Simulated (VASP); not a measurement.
# CsPbCl3: stress against strain

CsPbCl3 (cubic perovskite, Pm-3m, 37.642 Å³/atom and stress up to 0.01 GPa in the relaxed cell, cube axes along x, y and z) under a strain ε along a cube axis (axis z), the other axes held. PBE in VASP (plane waves, PAW), 480 eV, 6×6×6 Γ-centred mesh, Gaussian smearing 0.05 eV; ions are relaxed, or left where forces stay under 0.02 eV/Å, within the symmetry of each cell. Against the start cell, which lies near the measured one, the relaxed cell differs by 6.6 % in volume; the values below rest on it. Stress is positive for a compressed cell.

Here s stands for strain and y for stress zz.

```
strain (%)  stress zz (GPa)
----------  ---------------
-1.50                  0.82
-1.00                  0.53
-0.50                  0.26
0.00                   0.00
0.50                  -0.24
1.00                  -0.47
1.50                  -0.68
3.00                      ?
```

Question: Using a straight line, estimate the missing y at s = 3.00 from the other rows, showing the fit.

Answer: Means: s 0, y 0.031. About the means, the sum of products is -3.5000 and the sum of squares of s is 7.0000; the slope is their ratio. Least squares gives y = 0.031 - 0.5000·s. Residuals (row less fit): 0.039, -0.001, -0.021, -0.031, -0.021, -0.001, 0.039; standard error 0.031 (degrees of freedom: 5). The slope gives the elastic constant C11 = 50 ± 1 GPa (± standard error of the fit, which holds the terms cut off). At the withheld row, y = 0.031 - 0.5000 × 3.0 = -1.469 GPa. The calculation gives -1.24 GPa, 0.229 GPa above the prediction (11.1 % of the range of y with the withheld row included). The row lies outside the fitted rows, so this is an extrapolation. From the scatter of the fitted rows alone, a prediction at this place has a standard error of 0.049 GPa, so the miss is 4.7 times that.

A polynomial of degree 2 through the 12 other runs of the series gives -1.23 there, so most of the miss is curvature that the fit leaves out. The primitive cell can neither tilt nor turn polar against its symmetry, as such crystals can under strain. Spin-orbit coupling is left out, which can shift these values for the heavy elements here. CsPbCl3 is here the ideal cubic form; the compound distorts at low or room temperature. Rows are the converged runs of the series near zero and its far end, less any whose ions stayed unrelaxed beside relaxed ones; series whose fitted rows scatter by over a few per cent of the range, as at a crossing or softening among them, aren't shown in this form. Most that stay on the fit to the last digits aren't either.
